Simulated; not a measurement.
GeS2 (I-42d, No. 122, 6 atoms in the cell; start COD 1528803) was calculated with r²SCAN+rVV10 (PAW).

Run with plane-wave cutoff 560 eV, 10×10×10 k mesh, Fermi–Dirac smearing 0.01 eV, scalar-relativistic PAW data made under PBE.

Cell (relaxed at this level):

```yaml
crystal:
  lattice:
    - [-2.77279, 2.77279, 4.54672]
    - [2.77279, -2.77279, 4.54672]
    - [2.77279, 2.77279, -4.54672]
  atoms:
    - { symbol: S, position: [0.37500, 0.36262, 0.48762] }
    - { symbol: S, position: [0.63738, 0.12500, 0.01238] }
    - { symbol: S, position: [0.87500, 0.88738, 0.51238] }
    - { symbol: S, position: [0.11262, 0.62500, 0.98762] }
    - { symbol: Ge, position: [0.00000, 0.00000, 0.00000] }
    - { symbol: Ge, position: [0.75000, 0.25000, 0.50000] }
```

Predict the band gap, smallest direct gap on the k points sampled and Γ–Γ gap.


band gap: 2.81 eV (indirect)
smallest direct gap on the k points sampled: 3.11 eV
Γ–Γ gap: 3.15 eV

Note: the relaxation could not lower the start's symmetry, so a distorted cell can lie lower.

Spin–orbit coupling is not included.

The computed numbers hold no vibrational or temperature effects.
